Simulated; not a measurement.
A run: PBE-D3(BJ) (PAW, no spin-orbit coupling).

Input:

Input:
```yaml
crystal:
  lattice:
    - [4.0355402055, 0, 0]
    - [-2.0177701028, 3.494880336, 0]
    - [0, 0, 3.4587746322]
  atoms:
    - { symbol: Ba, position: [0, 0, 0] }
    - { symbol: H, position: [0.3333333333, 0.6666666667, 0.3691714786] }
    - { symbol: H, position: [0.6666666667, 0.3333333333, 0.6308285214] }
basis: { ecutwfc: 420, ecutrho_ratio: 4, xc_grid: 2, fft_grid_basis: typed }
kpoints: { mp_grid: { grid: [9, 9, 10] } }
hamiltonian:
  xc: pbe
  dispersion: d3bj
  pseudopotentials: { kind: paw }
scf: { occupations: { method: fermi_dirac, width: 0.05 }, convergence: { dr2_threshold: 0.0000000003 } }
output: { forces: true, stress: true }
checkpoint: { write: state.ck, write_every: 1000 }
```

Output (explanatory and most iteration lines left out):

```
Pseudopotential: Ba, paw, valence charge 10
Pseudopotential: H, paw, valence charge 1
Crystal: 3 atoms, lattice volume = 48.782 Å³
Basis set: ecut = 420 eV, 935 PW (Γ), exchange–correlation on 54×54×48 points (8 copies of the dense FFT grid, shifted against one another)
Bands: 10, of which v1, the nominal top of the filled ones, is band 6 counted from 1 (5 counted from 0)
Symmetry: 12 space group operations
Space group: P-3m1 (ITA 164), of the structure as read, at distance tolerance 3.7e-5 Å
k-points: 100 of 810
Functional: x = pbe(κ = 0.804, μ = 0.2195149727645171), c = pbe(β = 0.06672455060314922)
SCF iter   1: F=—  HF=-5982.577858 eV  |F-HF|=—  |Δ(HF+E_count)|=         —  Δρ=3.36e-3  dr2=1.01e-2  ethr=1.77e-3  ⟨swp⟩=7.9  Hψ=9318  notcnv=0
SCF iter   2: F=—  HF=-5982.575634 eV  |F-HF|=—  |Δ(HF+E_count)|=   2.22e-3  Δρ=1.12e-3  dr2=6.80e-4  ethr=8.43e-5  ⟨swp⟩=2.7  Hψ=2591  notcnv=0
SCF 1 converged in 7 iterations: F = -5982.575954 eV  dr2 = 2.12e-11
SCF converged after 7 iterations
Free energy (F): -5982.575954 eV
Internal energy: -5982.575951 eV  (E = F + TS)
E sigma→0 (E₀):  -5982.575953 eV
Entropy (-TS):   -0.000003 eV (-0.001 meV/atom)
Fermi energy:    8.024477 eV
  E_disp       = -0.447006  (pairwise vdW)
--- Forces (eV/Å), atoms counted from 1 ---
  atom   1  Ba    -0.00000000     0.00000000     0.00000000
  atom   2  H      0.00000000     0.00000000     0.00170372
  atom   3  H      0.00000000    -0.00000000    -0.00170372
--- Stress (GPa, compression-positive) ---
       -0.002076       0.000000      -0.000000
        0.000000      -0.002076      -0.000000
       -0.000000      -0.000000      -0.003734
  P = ⅓ Tr σ = -0.0026 GPa (-0.026 kbar)
```

Relaxations can't break the symmetry they start with, and stability was not tested. The base is a generated model structure; BaH2 need not exist in this form.
